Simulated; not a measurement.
TlBr (Pm-3m): ε∞ = 5.470, static ε₀ = 53.33, effective LO energy 13.5 meV, electron mass 0.318 mₑ (band masses from PBE+D3BJ with spin-orbit coupling, rigid bands run with cell and atoms relaxed with PBE+d3bj; dielectric constants and zone-centre modes from the program with r2SCAN+D4 on its own relaxed cell).

**Question.** Work out the Fröhlich coupling α = (1/ε∞ − 1/ε₀) √(m Ry/ħω_LO) and what it means for transport at 300 K.

**Answer.** 1/ε∞ − 1/ε₀ = 0.164 and √(m × 13.606 eV/ħω) = 17.9, so α = 2.93; in weak coupling the polaron mass is about m(1 + α/6). By Feynman's variational polaron with Hellwarth and Biaggio's mobility, the polar-phonon-limited mobility is 31 cm²/(V·s) at 300 K (38 at 200 K, 28 at 400 K).

Model: isotropic Fröhlich coupling of one parabolic band to one effective longitudinal optical (LO) phonon, from the dielectric constants and phonon modes at the zone centre, chosen so that α equals the sum over the polar modes. Acoustic, nonpolar, intervalley and impurity scattering are left out, and they lower the mobility further; with several valleys or bands the averaged mass is a rough stand-in. Semilocal functionals tend to overestimate ε∞, which makes α low and the mobility high.
